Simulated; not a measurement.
The starting structures come from a database of crystals and need not be the phases stable at ambient conditions.

Here is the system:

```xyz
4
Lattice="4.0039 0.0000 0.0000 0.0000 5.6232 0.0000 0.0000 0.0000 4.0039" Properties=species:S:1:pos:R:3 pbc="T T T"
Zn     0.0000     0.0000     0.0000
Sn     2.0019     2.8116     2.0019
P      2.0019     4.3464     0.0000
P      0.0000     1.2768     2.0019
```

Space group of this cell: P-4m2. The cell is taken as given.

Calculation: r2SCAN (plane waves, PAW).

The current runs along the normal of the first two printed vectors; no spin-orbit coupling. Scaled by the factor s: all lengths (ions clamped). Meshes 8×6×8 and 8×6 across the current in all rows.

| s | mean pressure (GPa) | band gap (eV) |
|---|---|---|
| 0.98 | 5.4 | 1.05 |
| 1.00 | 0.1 | 0.87 |
| 1.02 | -3.8 | ? |

Question: Take the slope of the band gap against ln s from the two given rows, extrapolate to s = 1.02, and say what the run there gives.

Answer: Slope = (1.05 − 0.87) / ln 0.98 = -8.91 eV. The line gives 0.87 + (-8.91) × ln 1.02 = 0.69 eV. The run gives 0.66 eV, 0.03 eV under the line.
